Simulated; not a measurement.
Start from Ag₂O (space group Pn-3m, No. 224; a = 4.707 Å). Axes: x, y, z lie along the cube axes.

The values are results of Kohn–Sham DFT with the PBEsol functional, run with PAW and 420 eV plane waves, no spin-orbit coupling, not measurements.

It is then changed as follows: an isotropic linear strain of +3.00 %; the atoms relax in the strained cell.

### Question
Predict the stress tensor and what it implies for the stiffness.

### Answer
Stress of the strained cell less that of the base (GPa, compression positive):
```
   -6.2     0.0     0.0
    0.0    -6.2     0.0
    0.0     0.0    -6.2
```

Then B = −ΔP/(ΔV/V₀) with ΔV/V₀ = 0.0927 gives secant stiffness values (nonlinear terms included at this strain): B ≈ 66 GPa.

As a check, the harmonic strain energy −½ V₀ Δσ:ε is 30 meV/atom; the computed energy rise is 34 meV/atom.

The mesh was chosen for an insulator and is coarse for the gapless case. Whether these cells are dynamically stable was not tested. No Hubbard U is applied, and correlation can decide whether such a compound is a metal. The final runs are not spin-polarised.
